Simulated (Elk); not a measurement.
Worked example: self-consistent single point of Hf2Hg (I4/mmm, 3 atoms in the cell) in Elk.

Level of theory: PBEsol, all-electron FP-LAPW, Elk's shipped species files, default APW+lo basis run with Elk.

```
CELL_PARAMETERS angstrom
     -1.65105     1.65105     5.75282
      1.65105    -1.65105     5.75282
      1.65105     1.65105    -5.75282
ATOMIC_POSITIONS crystal
  Hf 0.66573 0.66573 0.00000
  Hf 0.33427 0.33427 0.00000
  Hg 0.00000 0.00000 0.00000
```

Reference input (self-consistent single point, DFT, LDA (PW92), all-electron FP-LAPW, Elk's shipped species files, default APW+lo basis): stype = 0; swidth = 0.00183747 Ha; ngridk = 10 10 10; maxscl = 100. This run's input differs from it in these lines:

```diff
@@ -2,2 +2,5 @@
   0
+
+xctype
+  22
```

Output, abridged:

```
│ Self-consistent loop started │
│ Loop number : 1 │
 total energy                :     -49825.6473427
│ Loop number : 2 │
 total energy                :     -49826.8597177
RMS change in Kohn-Sham potential (target) :   0.2768843193     (  0.1000000000E-05)
Absolute change in total energy (target)   :    1.212374948     (  0.1000000000E-03)
│ Loop number : 3 │
 total energy                :     -49831.9837066
RMS change in Kohn-Sham potential (target) :   0.2358278788     (  0.1000000000E-05)
Absolute change in total energy (target)   :    5.427082696     (  0.1000000000E-03)
│ Loop number : 4 │
   [... lines left out ...]
Absolute change in total energy (target)   :   0.4112102979E-03 (  0.1000000000E-03)
│ Loop number : 15 │
 total energy                :     -49843.2196349
RMS change in Kohn-Sham potential (target) :   0.6108898870E-06 (  0.1000000000E-05)
Absolute change in total energy (target)   :   0.2355536053E-03 (  0.1000000000E-03)
│ Loop number : 16 │
 total energy                :     -49843.2196140
RMS change in Kohn-Sham potential (target) :   0.1481938708E-06 (  0.1000000000E-05)
Absolute change in total energy (target)   :   0.7976109919E-04 (  0.1000000000E-03)
Convergence targets achieved

│ Loop number : 17 │

Energies :
 Fermi                       :     0.319791423345
 total energy                :     -49843.2196132

Density of states at Fermi energy :    68.04738945
 (states/Hartree/unit cell)

Estimated indirect band gap :   0.4900783188E-03
 from k-point     90 to k-point     18
Estimated direct band gap   :   0.8482497445E-02
 at k-point     64

Charges :
 core                        :    154.0000000
 valence                     :    70.00000000
 interstitial                :    3.894217055
 muffin-tins (core leakage)
  species :    1 (Hf)
   atom    1                 :    70.40946812     (  0.3336985657E-06)
   atom    2                 :    70.40946812     (  0.3336985657E-06)
  species :    2 (Hg)
   atom    1                 :    79.28684671     (  0.7208516813E-04)
 total in muffin-tins        :    220.1057829
 total calculated charge     :    223.9908350
 total charge                :    224.0000000
 error                       :   0.9164959798E-02

│ Self-consistent loop stopped │
```

The run converged in 17 iterations. The count includes the last loop, which Elk runs after its targets are met. 

The starting cell comes from a database of computed structures (which also holds hypothetical and non-ambient phases and stackings), without a prior relaxation at this level. Its lattice was rescaled by a random factor within 2.5 % of one. Spin-orbit coupling is off. Values depend on the basis (sphere radii, cutoffs, local orbitals), which need not be converged. The log's line on a gap gives a spacing of levels on this mesh, which the program prints for metals too.

Cost on one core of a shared machine: roughly 70 s.
